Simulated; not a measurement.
Base system: Hf in the hcp (Mg type) structure (space group P6_3/mmc, No. 194; a = 3.204 Å, c = 5.073 Å; relaxed with 0.1 eV smearing). Axes: x lies along a and z along c of the hexagonal cell.

The values are results of PBE, no spin-orbit coupling, not measurements.

It is then changed as follows: the cell is stretched by 1.50 % along x with no lateral relaxation; the atoms relax in the strained cell.

Question: Predict the stress tensor and what it implies for the stiffness.

Answer: Stress of the strained cell less that of the base (GPa, compression positive):
```
   -2.5     0.0     0.0
    0.0    -1.1     0.0
    0.0     0.0    -1.0
```

Then −Δσ_ii/ε with ε = 0.0150 gives secant stiffness values (nonlinear terms included at this strain): C11 ≈ 165 GPa, C12 ≈ 73 GPa and C13 ≈ 66 GPa.

Whether these cells are dynamically stable was not tested. All final runs are without spin polarisation.
